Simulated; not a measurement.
The starting structures come from a database of crystals and need not be the phases stable at ambient conditions.

 Where the default PAW files enter, the runs use the earlier of the program's two default sets.

Consider the following.

```xyz
12
Lattice="4.3611 0.0000 0.0000 -1.5219 7.6390 0.0000 0.0000 0.0000 7.4018" Properties=species:S:1:pos:R:3 pbc="T T T"
Ag     2.8649     1.5768     3.7661
Ag    -0.0257     6.0622     3.6357
Ag     2.9158     2.2427     0.0652
Ag    -0.0766     5.3963     7.3366
Ag     2.2126     4.2556     5.1297
Ag     0.6266     3.3834     2.2721
Ag     2.0462     7.2029     1.4288
Ag     0.7930     0.4361     5.9730
S      1.3049     6.5654     5.6501
S      1.5343     1.0736     1.7517
S      2.9539     4.8931     1.9492
S     -0.1147     2.7459     5.4526
```

Space group of this cell: P2_1/c. The cell is taken as given; by PBEsol its mean pressure is -5.5 GPa.

The current runs along the normal of the first two printed vectors. All runs by the program, plane waves and PAW, without spin-orbit coupling; the base is PBEsol.

```json
[
 {"run": "base", "mean pressure (GPa)": "-5.5", "gap (eV)": "0.88", "mid-gap κ (1/Å)": "0.169"},
 {"run": "all lengths scaled by 0.98", "mean pressure (GPa)": "-1.7", "gap (eV)": "0.94", "mid-gap κ (1/Å)": "0.154"},
 {"run": "all lengths scaled by 1.02", "mean pressure (GPa)": "-8.1", "gap (eV)": "0.79", "mid-gap κ (1/Å)": "0.181"},
 {"run": "lda in place of pbesol", "mean pressure (GPa)": "-8.4", "gap (eV)": "[?]", "mid-gap κ (1/Å)": "[?]"},
 {"run": "lengths across the current scaled by 0.98, ions clamped", "mean pressure (GPa)": "-3.0", "gap (eV)": "0.94", "mid-gap κ (1/Å)": "0.158"},
 {"run": "lengths across the current scaled by 1.02, ions clamped", "mean pressure (GPa)": "-7.4", "gap (eV)": "0.82", "mid-gap κ (1/Å)": "0.173"},
 {"run": "lengths along the current scaled by 0.97, ions clamped", "mean pressure (GPa)": "-3.8", "gap (eV)": "[?]", "mid-gap κ (1/Å)": "0.154"},
 {"run": "lengths along the current scaled by 1.03, ions clamped", "mean pressure (GPa)": "-6.8", "gap (eV)": "[?]", "mid-gap κ (1/Å)": "[?]"}
]
```

### Question
Fill in the missing entries.

### Answer

- lda in place of pbesol, gap (eV): 0.86
- lda in place of pbesol, mid-gap κ (1/Å): 0.163
- lengths along the current scaled by 0.97, ions clamped, gap (eV): 0.95
- lengths along the current scaled by 1.03, ions clamped, gap (eV): 0.81
- lengths along the current scaled by 1.03, ions clamped, mid-gap κ (1/Å): 0.174
